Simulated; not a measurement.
Cell of ZnO-ML on TiS2 (TiS2 octahedral (1T); facing atoms over hollows or bridges; ZnO-ML a predicted or substrate-bound sheet, here free; layers strained to one cell), atoms relaxed in a fixed cell:

```xyz
5
Lattice="3.3720 0.0000 0.0000 -1.6860 2.9202 0.0000 0.0000 0.0000 24.2100" Properties=species:S:1:pos:R:3 pbc="T T T"
S      1.6860     0.9734     9.1937
Ti     0.0000     0.0000    10.6212
S      0.0000     1.9468    12.0524
Zn     1.6860     0.9734    14.8978
O      0.0000     0.0000    14.9449
```

The numbers are results of PBE+D3(BJ) (plane waves to 420 eV, PAW), not measurements. No spin–orbit coupling; the runs are not spin-polarised. Its k-point mesh 15×15×1, Fermi–Dirac width 0.05 eV. A dipole correction is on.

**Question.** Give the plane-averaged electrostatic potential energy of an electron along the normal (the smooth PAW potential), about its mean over the cell, from 5 Å under the lowest atom to 5 Å over the highest.

**Answer.** (z (Å), V (eV)): (4.334, 3.18); (4.483, 3.18); (4.633, 3.18); (4.932, 3.18); (5.081, 3.18); (5.231, 3.18); (5.380, 3.18); (5.529, 3.18); (5.679, 3.18); (5.978, 3.18); (6.127, 3.18); (6.277, 3.18); (6.426, 3.17); (6.576, 3.17); (6.725, 3.16); (7.024, 3.14); (7.173, 3.11); (7.323, 3.06); (7.472, 2.99); (7.622, 2.87); (7.771, 2.68); (8.070, 1.89); (8.219, 1.10); (8.369, -0.23); (8.518, -2.32); (8.668, -4.76); (8.817, -6.80); (9.116, -8.84); (9.266, -9.28); (9.415, -9.49); (9.564, -9.36); (9.714, -8.96); (9.863, -8.73); (10.162, -10.04); (10.312, -11.10); (10.461, -11.88); (10.611, -12.19); (10.760, -11.96); (10.909, -11.25); (11.208, -9.20); (11.358, -8.73); (11.507, -8.90); (11.657, -9.32); (11.806, -9.52); (11.956, -9.37); (12.254, -8.31); (12.404, -7.15); (12.553, -5.26); (12.703, -2.86); (12.852, -0.71); (13.002, 0.69); (13.301, 1.86); (13.450, 1.99); (13.599, 1.90); (13.749, 1.58); (13.898, 1.01); (14.048, -0.26); (14.347, -5.33); (14.496, -8.88); (14.646, -11.90); (14.795, -13.98); (14.944, -14.56); (15.094, -13.52); (15.393, -7.74); (15.542, -4.04); (15.692, -1.02); (15.841, 0.72); (15.991, 1.63); (16.140, 2.12); (16.439, 2.67); (16.588, 2.81); (16.738, 2.89); (16.887, 2.95); (17.037, 2.98); (17.186, 3.01); (17.485, 3.03); (17.634, 3.04); (17.784, 3.04); (17.933, 3.04); (18.083, 3.05); (18.232, 3.05); (18.531, 3.05); (18.681, 3.05); (18.830, 3.05); (18.979, 3.05); (19.129, 3.05); (19.278, 3.05); (19.577, 3.05); (19.727, 3.05); (19.876, 3.05)
